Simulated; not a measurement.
Given:

```
CELL_PARAMETERS angstrom
      0.00000     2.13310     2.13310
      2.13310     0.00000     2.13310
      2.13310     2.13310     0.00000
ATOMIC_POSITIONS crystal
  Al 0.00000 0.00000 0.00000
  N  0.25000 0.25000 0.25000
```

All values below come from r2SCAN with spin-orbit coupling, rigid bands (plane waves, PAW). Condition of this run: hydrostatic pressure of 18 GPa (compression positive) (the target of the relaxation). Geometry: cell and atoms relaxed with PBEsol, then loaded as said.

### Question
What conductivity effective mass do dilute electrons have at 300 K?

### Answer
0.37 mₑ.

### Question
Predict the hole conductivity mass (n e² τ/σ) at 300 K, by direction if it differs.

### Answer
1.42 mₑ.

### Question
And the band gap?

### Answer
3.99 eV at this level; semilocal functionals usually fall short of the measured gap.

Rigid bands, one relaxation time for all states, no polarons. Geometry: cell and atoms relaxed with PBEsol.

AlN under load (space group F-43m) is not the form stable at room temperature and pressure; it is a metastable, high-pressure, high- or low-temperature or hypothetical form.
